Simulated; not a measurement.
A bare Co wire along [0001], 13 atoms a period, off equilibrium:

```
CELL_PARAMETERS angstrom
     16.00000     0.00000     0.00000
      0.00000    16.50000     0.00000
      0.00000     0.00000     4.03000
ATOMIC_POSITIONS crystal
  Co 0.34437 0.52178 0.00000
  Co 0.34437 0.60891 0.50000
  Co 0.42219 0.39109 0.00000
  Co 0.42219 0.47822 0.50000
  Co 0.42219 0.65247 0.00000
  Co 0.50000 0.34753 0.50000
  Co 0.50000 0.52178 0.00000
  Co 0.50000 0.60891 0.50000
  Co 0.57781 0.39109 0.00000
  Co 0.57781 0.47822 0.50000
  Co 0.57781 0.65247 0.00000
  Co 0.65563 0.52178 0.00000
  Co 0.65563 0.60891 0.50000
```
Starting moments (μB, in the order of the record's atoms Co Co Co Co Co Co Co Co Co Co Co Co Co): 2.1 2.1 2.1 2.1 2.1 2.1 2.1 2.1 2.1 2.1 2.1 2.1 2.1.

Calculation: PBE (plane waves to 420 eV, PAW). Mesh 1×1×16. Collinear spin, started with parallel moments. It repeats along c; a and b span vacuum. An idealised model, cut from the bulk lattice. No Hubbard term is applied. Fermi–Dirac width 0.05 eV.

Question: What forces act on the atoms (eV/Å, in the order given)?

Answer: 
```tsv
atom	Fx	Fy	Fz
Co1	0.740	0.607	0.000
Co2	0.863	-0.498	0.000
Co3	0.896	0.338	0.000
Co4	-0.315	-0.182	0.000
Co5	-0.155	-0.945	0.000
Co6	0.000	0.996	0.000
Co7	0.000	0.000	0.000
Co8	0.000	0.364	0.000
Co9	-0.896	0.338	0.000
Co10	0.315	-0.182	0.000
Co11	0.155	-0.945	0.000
Co12	-0.740	0.607	0.000
Co13	-0.863	-0.498	0.000
```
